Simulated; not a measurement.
# Mg2Sn under a change: Sn → Rh

The reference is Mg2Sn (space group Fm-3m, No. 225; a = 6.746 Å).

Modification: full substitution Sn → Rh; the structure is relaxed again.

All numbers come from an electronic-structure code, PBEsol, PAW, cutoff 420 eV, no SOC, earlier PAW set. Γ-centred 13×13×13 mesh, Fermi–Dirac width 0.05 eV, for the changed cell.

```json
[
 {"quantity": "volume per atom", "base": "25.58 Å³", "changed": "19.33 Å³", "shift": "-6.25 Å³"},
 {"quantity": "density", "base": "3.62 g/cm³", "changed": "4.34 g/cm³", "shift": "+0.72 g/cm³"},
 {"quantity": "lattice parameter a", "base": "6.746 Å", "changed": "6.144 Å", "shift": "-0.6011 Å"},
 {"quantity": "shortest interatomic distance", "base": "2.921 Å", "changed": "2.661 Å", "shift": "-0.260 Å"},
 {"quantity": "band gap", "base": "zero", "changed": "zero", "shift": "–"}
]
```

No phonon test of stability was made. As relaxed here, Mg2Rh is a hypothetical phase, not in the database extracts checked. All final runs are without spin polarisation.
